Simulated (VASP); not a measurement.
## SiC: transverse stress against strain

SiC (zinc blende, F-43m, 10.159 Å³/atom and stress up to 0.16 GPa in the relaxed cell, cube axes along x, y and z) under a strain ε along a cube axis (axis z), the other axes held. LDA in VASP (plane waves, PAW), 600 eV, 12×12×12 Γ-centred mesh, Gaussian smearing 0.05 eV; ions are relaxed, or left where forces stay under 0.02 eV/Å, within the symmetry of each cell. Stress is positive for a compressed cell.

Here s stands for strain and y for stress xx.

```csv
strain (%),stress xx (GPa)
-1.50,2.10
-1.00,1.31
-0.50,0.56
0.00,-0.16
0.50,-0.86
1.00,-1.52
1.50,-2.15
3.00,?
```

Problem. Fit y against s with a straight line, and predict the withheld value at s = 3.00.

Solution. Means: s 0, y -0.103. About the means, the sum of products is -9.9150 and the sum of squares of s is 7.0000; the slope is their ratio. Least squares gives y = -0.103 - 1.4164·s. Residuals (row less fit): 0.078, -0.003, -0.045, -0.057, -0.049, -0.001, 0.078; standard error 0.063 (degrees of freedom: 5). The slope gives the elastic constant C12 = 142 ± 2 GPa (± standard error of the fit, which holds the terms cut off). At the withheld row, y = -0.103 - 1.4164 × 3.0 = -4.352 GPa. The calculation gives -3.89 GPa, 0.462 GPa above the prediction (7.7 % of the range of y in the table). The row lies outside the fitted rows, so this is an extrapolation. From the scatter of the fitted rows alone, a prediction at this place has a standard error of 0.098 GPa, so the miss is 4.7 times that.

A polynomial of degree 2 through the 12 other runs of the series gives -3.87 there, so most of the miss is curvature that the fit leaves out. Rows are the converged runs of the series near zero and its far end, less any whose ions stayed unrelaxed beside relaxed ones; series whose fitted rows scatter by over a few per cent of the range, as at a crossing or softening among them, aren't shown in this form. Most that stay on the fit to the last digits aren't either.
